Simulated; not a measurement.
A structure of fluorite-type CoSi2 (1 1 1) on rock-salt PbS (1 1 1) (film strained to the substrate, started from cuts of the bulks and a machine-learned relaxation; slabs Pb12S12 and Co12Si24, which can lie off the formulas; of A or B type as the cell shows) off equilibrium:

```yaml
crystal:
  lattice:
    - [7.35886, 0.00000, -0.00074]
    - [3.67943, 6.37296, -0.01031]
    - [0.91740, 1.90921, 24.51603]
  atoms:
    - { symbol: Pb, position: [0.69013, 0.64523, 0.11137] }
    - { symbol: Pb, position: [0.33868, 0.33127, 0.11169] }
    - { symbol: Pb, position: [0.01028, 0.01561, 0.11603] }
    - { symbol: Pb, position: [0.66938, 0.29868, 0.25562] }
    - { symbol: Pb, position: [0.34916, 0.95986, 0.25509] }
    - { symbol: Pb, position: [0.00644, 0.63877, 0.25414] }
    - { symbol: Pb, position: [0.68520, 0.91961, 0.39462] }
    - { symbol: Pb, position: [0.34070, 0.58728, 0.39609] }
    - { symbol: Pb, position: [0.00920, 0.26164, 0.39462] }
    - { symbol: Pb, position: [0.69278, 0.56230, 0.53592] }
    - { symbol: Pb, position: [0.36901, 0.18209, 0.53007] }
    - { symbol: Pb, position: [0.00250, 0.90949, 0.54406] }
    - { symbol: S, position: [0.68113, 0.27725, 0.02194] }
    - { symbol: S, position: [0.37695, 0.96104, 0.05139] }
    - { symbol: S, position: [0.00774, 0.71459, 0.05199] }
    - { symbol: S, position: [0.66833, 0.99410, 0.18254] }
    - { symbol: S, position: [0.34460, 0.64270, 0.18419] }
    - { symbol: S, position: [0.01870, 0.31819, 0.18723] }
    - { symbol: S, position: [0.67843, 0.61210, 0.32811] }
    - { symbol: S, position: [0.34548, 0.27297, 0.32952] }
    - { symbol: S, position: [0.00725, 0.94555, 0.32731] }
    - { symbol: S, position: [0.68295, 0.24487, 0.47050] }
    - { symbol: S, position: [0.34330, 0.89419, 0.46668] }
    - { symbol: S, position: [0.02356, 0.56679, 0.48143] }
    - { symbol: Co, position: [0.93157, 0.46453, 0.66520] }
    - { symbol: Co, position: [0.93194, 0.96208, 0.66419] }
    - { symbol: Co, position: [0.43400, 0.46267, 0.66877] }
    - { symbol: Co, position: [0.43323, 0.96223, 0.66833] }
    - { symbol: Co, position: [0.60394, 0.09410, 0.79839] }
    - { symbol: Co, position: [0.60848, 0.58410, 0.79784] }
    - { symbol: Co, position: [0.10034, 0.09533, 0.79693] }
    - { symbol: Co, position: [0.09800, 0.59868, 0.79511] }
    - { symbol: Co, position: [0.27392, 0.72941, 0.92471] }
    - { symbol: Co, position: [0.26580, 0.24343, 0.92490] }
    - { symbol: Co, position: [0.75681, 0.72903, 0.92624] }
    - { symbol: Co, position: [0.78416, 0.20580, 0.93418] }
    - { symbol: Si, position: [0.27077, 0.80254, 0.63610] }
    - { symbol: Si, position: [0.26695, 0.30625, 0.63682] }
    - { symbol: Si, position: [0.75871, 0.80774, 0.63382] }
    - { symbol: Si, position: [0.76180, 0.30618, 0.63559] }
    - { symbol: Si, position: [0.09937, 0.62225, 0.69930] }
    - { symbol: Si, position: [0.09939, 0.12068, 0.69920] }
    - { symbol: Si, position: [0.60302, 0.61836, 0.70080] }
    - { symbol: Si, position: [0.60023, 0.11992, 0.70103] }
    - { symbol: Si, position: [0.93611, 0.43632, 0.76164] }
    - { symbol: Si, position: [0.93378, 0.93928, 0.76132] }
    - { symbol: Si, position: [0.43490, 0.43664, 0.76322] }
    - { symbol: Si, position: [0.43534, 0.93496, 0.76327] }
    - { symbol: Si, position: [0.77168, 0.24748, 0.83557] }
    - { symbol: Si, position: [0.76514, 0.75398, 0.83118] }
    - { symbol: Si, position: [0.26880, 0.25509, 0.82975] }
    - { symbol: Si, position: [0.26883, 0.75407, 0.82977] }
    - { symbol: Si, position: [0.60067, 0.07161, 0.89408] }
    - { symbol: Si, position: [0.60474, 0.56266, 0.89222] }
    - { symbol: Si, position: [0.10583, 0.07184, 0.89401] }
    - { symbol: Si, position: [0.09258, 0.58099, 0.89067] }
    - { symbol: Si, position: [0.42775, 0.89854, 0.96069] }
    - { symbol: Si, position: [0.42995, 0.39535, 0.95812] }
    - { symbol: Si, position: [0.95382, 0.85078, 0.96396] }
    - { symbol: Si, position: [0.93682, 0.38986, 0.95754] }
```

Calculation: PBE (plane waves to 420 eV, PAW). Spin–orbit coupling is left out; the runs are not spin-polarised. Its k-point mesh 4×4×1, Fermi–Dirac width 0.05 eV.

Problem. What forces act on the atoms (eV/Å, in the order given), and what is the pressure?

Solution. 
```csv
atom,Fx,Fy,Fz
Pb1,0.206,0.160,-0.443
Pb2,-0.059,-0.072,-0.302
Pb3,-0.094,-0.551,-0.516
Pb4,0.048,-0.012,-0.097
Pb5,-0.068,0.096,-0.159
Pb6,-0.003,-0.109,-0.187
Pb7,-0.112,0.032,0.236
Pb8,0.132,0.093,0.242
Pb9,-0.027,-0.149,0.317
Pb10,-0.082,0.301,0.217
Pb11,0.204,-0.025,-0.158
Pb12,-0.428,-0.102,-0.284
S13,0.088,0.199,0.351
S14,-0.199,0.379,-0.260
S15,-0.202,0.071,0.188
S16,-0.065,-0.336,0.261
S17,-0.080,0.178,0.173
S18,0.352,-0.074,0.466
S19,-0.080,-0.003,0.021
S20,0.123,-0.096,-0.219
S21,0.107,0.068,-0.007
S22,0.008,0.177,-0.205
S23,0.094,0.169,-0.451
S24,0.126,-0.346,-0.682
Co25,-0.014,-0.002,-0.298
Co26,-0.015,0.216,-0.088
Co27,-0.036,-0.027,-0.676
Co28,-0.050,-0.015,-0.181
Co29,0.007,0.107,-0.351
Co30,-0.065,0.300,-0.193
Co31,-0.022,0.185,-0.291
Co32,0.056,0.012,-0.152
Co33,-0.050,0.210,-0.398
Co34,-0.183,-0.418,-0.145
Co35,0.317,0.183,-0.177
Co36,-0.145,-0.177,-0.036
Si37,0.333,0.022,0.704
Si38,-0.100,0.213,0.866
Si39,0.012,-0.052,0.196
Si40,0.142,-0.317,0.588
Si41,-0.155,-0.017,0.371
Si42,-0.133,0.039,0.351
Si43,0.014,0.021,0.366
Si44,0.090,-0.114,0.233
Si45,0.078,0.034,-0.349
Si46,-0.005,0.080,-0.197
Si47,-0.152,0.048,-0.224
Si48,0.055,-0.054,0.007
Si49,0.064,-0.313,0.055
Si50,0.132,-0.127,0.251
Si51,-0.141,0.020,0.429
Si52,-0.109,-0.090,0.362
Si53,-0.027,-0.002,-0.074
Si54,-0.051,-0.330,0.145
Si55,0.098,0.018,-0.377
Si56,0.047,0.192,-0.349
Si57,-0.083,-0.101,0.667
Si58,0.021,0.154,0.279
Si59,-0.098,-0.260,0.249
Si60,0.181,0.316,-0.063
```

Pressure: 2.29 GPa.
